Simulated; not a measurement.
The reference is AgRhO2 (space group R-3m, No. 166; a = 3.053 Å, c = 18.577 Å (hexagonal axes); a cell from a computed database, its experimental status unchecked).

Levels (PAW): PBEsol (420 eV, no SOC); PBEsol+SOC (420 eV, spin-orbit coupling included).

The geometry is relaxed with PBEsol.

- PBEsol band gap = 0.43 eV
- PBEsol pressure = 0.00 GPa
- PBEsol width of the top valence band = 1.07 eV

Task: What does PBEsol+SOC give at this geometry for the band gap, pressure and width of the top valence band?

Result: The band gap increases by 0.01 eV (0.43 eV → 0.44 eV); the pressure goes from zero to 0.12 GPa; the width of the top valence band stays essentially unchanged (1.07 eV against 1.05 eV).

Single points use the geometry relaxed with PBEsol. The spin-orbit shifts are approximate. Whether these cells are dynamically stable was not tested.
